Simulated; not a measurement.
**A computed series for SiC: pressure series**

Start from SiC (space group P6_3mc, No. 186; a = 3.078 Å, c = 10.076 Å).

Cell and atoms are relaxed at each pressure.

Calculations: DFT with PBEsol, PAW potentials and a 420 eV plane-wave cutoff, no spin-orbit coupling.

```tsv
case	smallest direct gap	lattice parameter a	band gap
base	3.24 eV	3.078 Å	2.12 eV
pressure −2 GPa	3.24 eV	3.087 Å	2.11 eV
pressure −1 GPa	3.24 eV	3.083 Å	2.12 eV
pressure 3 GPa	3.25 eV	3.065 Å	2.12 eV
pressure 7 GPa	3.26 eV	3.048 Å	2.12 eV
pressure 15 GPa	3.27 eV	3.017 Å	2.13 eV
pressure 30 GPa	3.28 eV	2.968 Å	2.13 eV
pressure 50 GPa	3.29 eV	2.915 Å	2.14 eV
pressure 75 GPa	3.30 eV	2.860 Å	2.14 eV
pressure 100 GPa	3.30 eV	2.815 Å	2.15 eV
```

Load acts through the strain it causes; cell and atoms are relaxed under it. No phonon test of stability was made. No other phases were tried under pressure.
